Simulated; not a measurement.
(SiC)4/(GaN)6 wurtzite (10-10) superlattice on SiC (SiC held in this type, which need not be the stable form), space group Pmc2_1.

```yaml
crystal:
  lattice:
    - [3.09193, 0.00000, 0.00000]
    - [0.00000, 5.07423, 0.00000]
    - [0.00000, 0.00000, 27.78433]
  atoms:
    - { symbol: Si, position: [0.00000, 0.99036, 0.99949] }
    - { symbol: C, position: [0.00000, 0.35828, 0.00173] }
    - { symbol: Si, position: [0.50000, 0.48351, 0.03233] }
    - { symbol: C, position: [0.50000, 0.85935, 0.03036] }
    - { symbol: Si, position: [0.50000, 0.98507, 0.09529] }
    - { symbol: C, position: [0.50000, 0.36063, 0.09668] }
    - { symbol: Si, position: [0.00000, 0.48439, 0.12849] }
    - { symbol: C, position: [0.00000, 0.86036, 0.12726] }
    - { symbol: Si, position: [0.00000, 0.98439, 0.19166] }
    - { symbol: C, position: [0.00000, 0.36036, 0.19289] }
    - { symbol: Si, position: [0.50000, 0.48507, 0.22486] }
    - { symbol: C, position: [0.50000, 0.86063, 0.22347] }
    - { symbol: Si, position: [0.50000, 0.98351, 0.28782] }
    - { symbol: C, position: [0.50000, 0.35935, 0.28979] }
    - { symbol: Si, position: [0.00000, 0.49036, 0.32067] }
    - { symbol: C, position: [0.00000, 0.85828, 0.31842] }
    - { symbol: Ga, position: [0.00000, 0.99864, 0.38528] }
    - { symbol: N, position: [0.00000, 0.38856, 0.38296] }
    - { symbol: Ga, position: [0.50000, 0.50900, 0.42020] }
    - { symbol: N, position: [0.50000, 0.88993, 0.42285] }
    - { symbol: Ga, position: [0.50000, 0.00786, 0.48897] }
    - { symbol: N, position: [0.50000, 0.38945, 0.48691] }
    - { symbol: Ga, position: [0.00000, 0.50876, 0.52313] }
    - { symbol: N, position: [0.00000, 0.88969, 0.52492] }
    - { symbol: Ga, position: [0.00000, 0.00836, 0.59153] }
    - { symbol: N, position: [0.00000, 0.38965, 0.58998] }
    - { symbol: Ga, position: [0.50000, 0.50848, 0.62597] }
    - { symbol: N, position: [0.50000, 0.88966, 0.62741] }
    - { symbol: Ga, position: [0.50000, 0.00848, 0.69418] }
    - { symbol: N, position: [0.50000, 0.38966, 0.69274] }
    - { symbol: Ga, position: [0.00000, 0.50836, 0.72862] }
    - { symbol: N, position: [0.00000, 0.88965, 0.73017] }
    - { symbol: Ga, position: [0.00000, 0.00876, 0.79702] }
    - { symbol: N, position: [0.00000, 0.38969, 0.79523] }
    - { symbol: Ga, position: [0.50000, 0.50786, 0.83118] }
    - { symbol: N, position: [0.50000, 0.88945, 0.83325] }
    - { symbol: Ga, position: [0.50000, 0.00900, 0.89995] }
    - { symbol: N, position: [0.50000, 0.38993, 0.89730] }
    - { symbol: Ga, position: [0.00000, 0.49864, 0.93487] }
    - { symbol: N, position: [0.00000, 0.88856, 0.93719] }
```

Level of theory: PBE (plane waves to 420 eV, PAW). No spin–orbit coupling; PBE gaps are too small against experiment. Its k-point mesh 8×5×1, Fermi–Dirac width 0.01 eV.

Problem. List the levels next to the gap at Γ of this cell's own (folded) zone, from the top of the valence band (the table ends after a fixed count of bands, which can cut a degenerate set).

Solution. 
| band | E − E_v (eV) |
|---|---|
| v4 | -0.406 |
| v3 | -0.266 |
| v2 | -0.137 |
| v1 | 0.000 |
| c1 | 1.700 |
| c2 | 2.525 |
| c3 | 3.005 |
| c4 | 3.355 |
